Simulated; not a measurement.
Given:

```
CsSnI3
1.0
    8.56801     0.00000     0.00000
    0.00000     8.56801     0.00000
    0.00000     0.00000     6.24292
Cs Sn I
2 2 6
Cartesian
  0.00000   4.28400   0.00000
  4.28400   0.00000   0.00000
  4.28400   4.28400   3.12146
  0.00000   0.00000   3.12146
  6.90040   5.95161   3.12146
  1.66761   2.61640   3.12146
  2.61640   6.90040   3.12146
  5.95161   1.66761   3.12146
  4.28400   4.28400   0.00000
  0.00000   0.00000   0.00000
```

No spin polarisation.

Method: PBEsol (PAW; 420 eV plane waves; without spin-orbit coupling). k-mesh 4×4×6 (Γ-centred); smearing 0.05 eV (Fermi–Dirac).

Q: What is the computed hole mass?

A: 0.037 mₑ along k, 0.072 mₑ across (at Z).

Q: Predict the electron mass.

A: 0.029 mₑ along k, 0.75 mₑ across (at Z).

With I present, leaving out spin-orbit coupling can change the band edges. The levels and masses belong to the bands next to the band gap. The cells carry an imposed strain or load. Effective masses come from finite differences of ±0.01 Å⁻¹. Along k means along the line from Γ to the band edge. Whether these cells are dynamically stable was not tested. The cell was made from CsSnI$_{3}$ (space group P4/mbm, No. 127) by this change: isotropic strain +0.37 %.
